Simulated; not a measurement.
# Ladder of methods for the formation enthalpy of NiAs-type NiAs

Reference value: -0.373 eV/atom (measured, 298 K, copied from a table, unchecked, no zero-point or thermal correction; as tabulated in Wang et al. (2021), doi:10.1038/s41598-021-94550-5).

```csv
level (code),value (eV/atom)
LDA,-0.351
PBE,-0.281
PBEsol,-0.331
r²SCAN,?
HSE06,-0.352
```

Q: Fill in the missing entries.

A: 
- r²SCAN, value (eV/atom): -0.291

Differences against the reference: LDA +0.022 eV/atom, PBE +0.092 eV/atom, PBEsol +0.042 eV/atom, r²SCAN +0.082 eV/atom, HSE06 +0.021 eV/atom.

Nearest, and too close to rank with a margin of 0.050 eV/atom (twice that across the reference) picked here for doubts on the reference and the settings, and for temperature and zero-point motion: HSE06 (+0.021 eV/atom), LDA (+0.022 eV/atom), PBEsol (+0.042 eV/atom). Farthest off: PBE (+0.092 eV/atom), r²SCAN (+0.082 eV/atom). Within 0.1 eV/atom: LDA, PBE, PBEsol, r²SCAN, HSE06. The lowest first-principles rung that does so: DFT without exact exchange (LDA, PBE, PBEsol, r²SCAN).

The reference has no zero-point or thermal correction, while the calculations are for a static lattice, so the differences are not the levels' errors alone.  PBE, r²SCAN, HSE06: the arsenic that serves as reference relaxed to a cell above its measured volume, with its layers too far apart. Under r²SCAN its layers moved so far apart (28.4 Å³/atom, against 22.8 under PBE) that a gap of 0.63 eV opened, though real arsenic is a semimetal, and the r²SCAN value rests on that state. At every level NiAs was run without starting moments, and the nickel reference as a ferromagnet. Each level is taken at its own relaxed cell. Cutoffs and k meshes differ between the levels. The program's density-functional and Hartree–Fock values are scalar-relativistic unless marked +SOC, with PAW data made under PBE.

Differences are worked out from the printed values.
